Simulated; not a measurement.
Functionals compared on CH3 on the 1x1 (0001) surface of hexagonal WC (cut with top plane W), one in a 2x2 cell, started at the site 'over C at depth 1.4 Å', in the program (plane waves, PAW). The structure was relaxed with PBE; the other rows are single points on it, each with its references at the same level. Cutoff 420 eV (500 eV for r2SCAN).

Host crystal: hexagonal WC, a metal or without a clear band gap (PBE).

Model: 32-atom slab, 8.4 Å thick at the start under the adsorbate (thin: gaps and levels are the slab's own), 6x6x1 mesh, Fermi-Dirac 0.1 eV, dipole correction, 12 atoms held, the rest relaxed; start symmetry kept, larger cells not searched; no spin, no spin-orbit, no U, no dispersion correction. At the end it is bonded to 3 W. In PBE it is, or lies within 0.03 eV of, the lowest of the starts that converged. These notes are the PBE run's. Adsorption energies are against CH4(g) − ½ H2(g). A negative adsorption energy means that the adsorbate is more stable on the surface than in its reference.

```
functional  adsorption energy (eV)  work function of the top face (eV)  change of the work function (eV)         rough cost of the single point
----------  ----------------------  ----------------------------------  --------------------------------  -------------------------------------
PBE                          -0.41                                3.47                             -1.43                                      –
RPBE                         -0.06                                3.36                             -1.41        around 110 core-seconds (rough)
r2SCAN                       -0.61                                3.47                             -1.60  about 4 core-minutes (a rough figure)
```

The program is an electronic-structure code.
